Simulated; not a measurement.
A calculation on ZnS (R3m, No. 160, 36 atoms in the cell; start mp-1201158; a measured phase of this formula has another space group) returned lattice constant a 3.743 Å, lattice parameter c 165.370 Å, cohesive energy 3.72 eV/atom, band gap 2.15 eV.

Problem. Which level of theory produced these numbers?
A. r²SCAN+rVV10
B. PBEsol
C. r²SCAN
D. LDA

Solution. D, LDA

The others give: PBEsol 3.786 Å, 167.201 Å, 3.30 eV/atom, 2.11 eV; r²SCAN+rVV10 3.794 Å, 167.606 Å, 3.35 eV/atom, 2.73 eV; r²SCAN 3.809 Å, 168.222 Å, 3.19 eV/atom, 2.73 eV.

Unless a cell is named, each level is at its own relaxed cell.

Density-functional gaps are differences of (generalised) Kohn–Sham levels.

Caveats: the relaxation could not lower the start's symmetry, so the cell can be a saddle point above a distorted one (PBEsol, r²SCAN+rVV10, r²SCAN, LDA). The program's density-functional and Hartree–Fock values are scalar-relativistic unless marked +SOC, with PAW data made under PBE.

A start named mp-… is a Materials Project structure, which need not be a measured phase.
